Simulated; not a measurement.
**CdS: Cd interstitial (started 2.57 Å from the nearest host atom), symmetric start**

Base system: a 16-atom supercell of CdS in the wurtzite structure (space group P6_3mc, No. 186; a = 4.1966 Å, c = 6.8302 Å) at its relaxed geometry.

Perturbation: a neutral Cd interstitial (started 2.57 Å from the nearest host atom), symmetric start, atoms relaxed at fixed cell.

Calculations: unnamed code, PBE, PAW, cutoff 420 eV, without spin-orbit coupling, earlier PAW set. Γ-centred 5×5×5 mesh, Fermi–Dirac width 0.01 eV.

| quantity | base | changed | shift |
|---|---|---|---|
| largest displacement of a host atom from its site in the perfect cell, rigid shift of the lattice taken out | – | 0.26 Å | – |
| final site of the added atom | – | 3 S at 2.79 Å on one side, 3 host Cd almost as near on the other | – |

Final structure:

```
CELL_PARAMETERS angstrom
      8.39319     0.00000     0.00000
     -4.19659     7.26871     0.00000
      4.19659     7.26871     6.83017
ATOMIC_POSITIONS crystal
  Cd 0.17026 0.33712 0.99603
  Cd 0.18282 0.84949 0.98385
  Cd 0.67083 0.33712 0.99603
  Cd 0.67083 0.83769 0.99603
  Cd 0.83050 0.65868 0.49768
  Cd 0.83050 0.17414 0.49768
  Cd 0.29850 0.63183 0.53483
  Cd 0.34596 0.17414 0.49768
  S  0.76117 0.93491 0.39135
  S  0.80874 0.47541 0.35792
  S  0.28239 0.93491 0.39135
  S  0.28239 0.45613 0.39135
  S  0.46522 0.29611 0.86568
  S  0.46522 0.80343 0.86568
  S  0.93017 0.26350 0.90317
  S  0.97253 0.80343 0.86568
  Cd 0.28358 0.28358 0.21642
```

In so small a cell the defect repeats every few ångströms: this is an ordered compound, not a dilute defect. The defect started on the symmetric site and kept its symmetry, so it may sit on a saddle. Starting moments died away, wholly or in part, for Cd interstitial (started 2.57 Å from the nearest host atom); another magnetic solution may exist. The defect cell is spin-polarised and ends with 0.0 μB.
